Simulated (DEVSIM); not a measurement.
Device: TiN/SiON/SiO2/n-Si capacitor, at 250 K.

| layer (left to right) | material | thickness (nm) | Nd (cm⁻³) |
|---|---|---|---|
| 1 | SiON | 20.0 | - |
| 2 | SiO2 | 0.700 | - |
| 3 | Si | 850 | 2.3e17 |

Metal gate on the left, work function 4.7 eV. Fixed charge at the semiconductor interface 0 cm⁻² (in units of +e); no interface traps.

This is a model device: material constants are rounded textbook-type values typed into the input, and sizes, dopings and lifetimes were drawn at random. Values at 300 K; Nc and Nv go as T^1.5, mobilities as T to minus their exponent, the gap by Varshni's rule with the affinity fixed.

```tsv
parameter	SiON	SiO2	Si
gap (eV)	7	9	1.124
affinity (eV)	1.4	0.9	4.05
permittivity	5.5	3.9	11.7
Nc (cm⁻³)	-	-	2.86e19
Nv (cm⁻³)	-	-	3.1e19
Varshni α (eV/K)	-	-	0.000473
Varshni β (K)	-	-	636
```

Model (solved in DEVSIM): 1D Poisson equation in equilibrium, Boltzmann statistics, complete ionisation; no quantum confinement or tunnelling. Metal contacts follow the ideal Schottky-Mott rule: no Fermi-level pinning, no interface dipoles.

### Question
Tabulate band edges, carrier densities and field at -0.8 V on the gate.

### Answer
Energies count from the Fermi level of the right contact; mesh points crowd at the junctions.

```
x (μm)    Ec (eV)  Ev (eV)  n (cm⁻³)  p (cm⁻³)  field (V/cm)
--------  -------  -------  --------  --------  ------------
0.000       4.100   -2.900     < 1e2     < 1e2       -400000
0.001303    4.048   -2.952     < 1e2     < 1e2       -400000
0.003896    3.945   -3.055     < 1e2     < 1e2       -400000
0.009052    3.739   -3.261     < 1e2     < 1e2       -400000
0.01627     3.451   -3.549     < 1e2     < 1e2       -400000
0.01878     3.351   -3.649     < 1e2     < 1e2       -400000
0.02004     3.800   -5.200     < 1e2     < 1e2       -560000
0.02070     3.763   -5.237     < 1e2     < 1e2       -390000
0.02198     0.589   -0.547     2.9e7     2.2e8       -180000
0.02486     0.538   -0.598     3.1e8     2.1e7       -170000
0.03113     0.437   -0.699    3.4e10    190000       -150000
0.05149     0.205   -0.931    1.6e15     < 1e2        -78000
0.08908     0.100   -1.036    2.1e17     < 1e2         -2400
0.1709      0.098   -1.038    2.3e17     < 1e2           ≈ 0
0.4457      0.098   -1.038    2.3e17     < 1e2           ≈ 0
0.6760      0.098   -1.038    2.3e17     < 1e2           ≈ 0
0.7788      0.098   -1.038    2.3e17     < 1e2           ≈ 0
0.8291      0.098   -1.038    2.3e17     < 1e2           ≈ 0
0.8569      0.098   -1.038    2.3e17     < 1e2           ≈ 0
0.8650      0.098   -1.038    2.3e17     < 1e2           ≈ 0
0.8687      0.098   -1.038    2.3e17     < 1e2           ≈ 0
0.8707      0.098   -1.038    2.3e17     < 1e2           ≈ 0
```
